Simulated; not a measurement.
How far a parabola holds: energy against volume of rock-salt ZnO (high-pressure phase)

Results of LDA (plane waves, PAW) for rock-salt ZnO (high-pressure phase). Settings: plane-wave cutoff 520 eV, 14×14×14 k mesh, Fermi–Dirac smearing 0.01 eV, scalar-relativistic PAW data made under PBE. The cell has no free parameter but its volume, all volumes share cutoff and mesh, and the runs aren't spin-polarised. Energies are free energies at the run's smearing, counted from the lowest row; static lattice.

```
V (Å³/atom)  E (meV/atom)
-----------  ------------
8.969               10.45
9.155                2.52
9.342                0.00
9.529                2.34
9.716                9.02
9.903                   ?
```

Taking a parabola for E over the 5 complete rows: With u = V - 9.34, the rows have u = -0.37100, -0.18500, 0.00200, 0.18900, 0.37600. Least squares gives E = -0.003 - 1.962·u + 69.828·u². Residuals (row less fit): 0.114, -0.230, 0.007, 0.219, -0.111; standard error 0.251 (degrees of freedom: 2). The fitted curve has its minimum at V = 9.35, where E = -0.02. Its curvature is d²E/dV² = 2 × 69.828 meV/Å⁶, so B = V0·d²E/dV² × 0.1602 = 209 GPa.

**Question.** Predict the withheld E at V = 9.903 from the fit, and compare with the calculation.

**Answer.** u = 0.56300, so E = -0.003 - 1.962 × 0.56300 + 69.828 × 0.56300² = 21.026 meV/atom. The calculation gives 19.59 meV/atom, 1.436 meV/atom below the prediction (7.3 % of the range of E in the table). The row lies outside the fitted rows, so this is an extrapolation. From the scatter of the fitted rows alone, a prediction at this place has a standard error of 0.596 meV/atom, so the miss is 2.4 times that.

The residuals are curvature that a parabola lacks, not noise. A solid that stiffens under compression and softens on expansion lies above the parabola at the compressed end and under it at the expanded end, as this row does. A third-order Birch-Murnaghan fit to the whole scan has B0 = 208 GPa. Only scans are tabulated whose curvature falls smoothly with volume, and where the parabola meets the shown rows within 5 % of their range and misses the end by 0.1 meV or more.

Note: the relaxation could not lower the start's symmetry, so the cell can be a saddle point above a distorted one.

The program is a code for electronic structure.
